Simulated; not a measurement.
Effect of electrons 2.0×10^22 cm⁻³ on MgO

Consider MgO in the rock salt structure (space group Fm-3m, No. 225; a = 4.214 Å).

It is then changed as follows: electron doping at 2.0×10^22 cm⁻³ (0.374 per cell), with a uniform compensating background at fixed cell and a 300 K Fermi–Dirac width.

Level of theory: PBEsol, PAW, cutoff 420 eV, no spin-orbit coupling. Γ-centred 31×31×31 mesh, Fermi–Dirac width 0.0259 eV.

| quantity | base | changed | shift |
|---|---|---|---|
| gap between the host's bands | 4.62 eV | 4.28 eV | -0.34 eV |
| gap character | direct at Γ | direct at Γ | – |
| Fermi level relative to the doped band's edge (positive inside the band; to 0.05 eV) | – | +3.35 eV | – |

Final structure:

```xyz
2
Lattice="0.0000 2.1071 2.1071 2.1071 0.0000 2.1071 2.1071 2.1071 0.0000" Properties=species:S:1:pos:R:3 pbc="T T T"
O      0.0000     0.0000     0.0000
Mg     2.1071     2.1071     2.1071
```
Cell charge -0.374189.

Cost of the whole job for the changed cell (relaxation, final SCF and bands): roughly 24 core-seconds.

Carriers are added with a uniform compensating background; total energy and stress of such cells depend on the potential's zero and are not compared; many-body gap narrowing is missing at this level. Relaxations started from symmetric cells, and stability against distortions was not tested.
